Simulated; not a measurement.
Defect migration in chalcopyrite CuInS2: interstitial Cu, charge state +1. The step: a concerted move, in which Cu travels most; the atom moves 1.59 Å along (0.05, -0.19, 0.10) of the unit cell; the moving atom starts with neighbours Cu at 2.41; 2 S at 2.14 Å and ends with Cu at 2.45, Cu at 2.62; S at 2.17, S at 2.23, S at 2.79 Å. DFT values are from the program (plane-wave PAW, 420 eV unless said) in a cell of 64 host sites, spin-restricted, static, with no finite-size correction. The charge state is imposed; whether it is stable for some Fermi level was not computed. Sites that were not tried may lie lower. The start lies 0.065 eV above the relaxed end of this step (PBE). For the PBE band: the saddle point's order was not checked.

```
Level                                                                    Forward barrier (eV)  Cost of the band or of the saddle's single point
-----------------------------------------------------------------------  --------------------  ------------------------------------------------
CHGNet universal potential (has no charge state), its own band                           0.05                                                 -
PBE, one k-point at (0.250, 0.250, 0.250), band relaxed                                  0.07                    around 80 core-minutes (rough)
PBE, a 2×2×2 k-point mesh shifted by half a step, same geometries                        0.07                       very roughly 7 core-minutes
r2SCAN at 500 eV, one k-point at (0.250, 0.250, 0.250), same geometries                     ?                            roughly 4 core-minutes
```

Complete the blanks.


- r2SCAN at 500 eV, one k-point at (0.250, 0.250, 0.250), same geometries, Forward barrier (eV): 0.09

The program is a first-principles code.
